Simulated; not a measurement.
SiC, point defects

Consider an 8-atom supercell of SiC (space group P6_3mc, No. 186; a = 3.078 Å, c = 10.076 Å) at its relaxed geometry.

One neutral defect a cell, atoms relaxed at fixed cell.

Computed with DFT with r2SCAN, PAW potentials and a 500 eV plane-wave cutoff, scalar-relativistic without spin-orbit coupling.

```csv
case,largest displacement of a host atom from its site in the perfect cell,pressure
perfect supercell,–,0.0 GPa
"Si on a C site (antisite), symmetric start",0.40 Å,41.3 GPa
"H interstitial (started 1.97 Å from the nearest host atom), symmetric start",0.06 Å,5.1 GPa
Li interstitial (started 1.97 Å from the nearest host atom),…,…
```

Task: What belongs in the blanks?

Result: 
- Li interstitial (started 1.97 Å from the nearest host atom), largest displacement of a host atom from its site in the perfect cell: 0.60 Å
- Li interstitial (started 1.97 Å from the nearest host atom), pressure: 18.0 GPa

Other magnetic orders, which the real material may have, were not ruled out. The cell is small, so the values are those of an ordered compound at a high defect concentration; dilute-limit values will differ. A case with no gap was solved on a k-mesh chosen for an insulator, which is coarse for it. Defects with a symmetric start kept the site's symmetry and may sit on a saddle; the others started slightly shaken. Starting moments died away, wholly or in part, for Si on a C site (antisite) and Li interstitial (started 1.97 Å from the nearest host atom); another magnetic solution may exist.
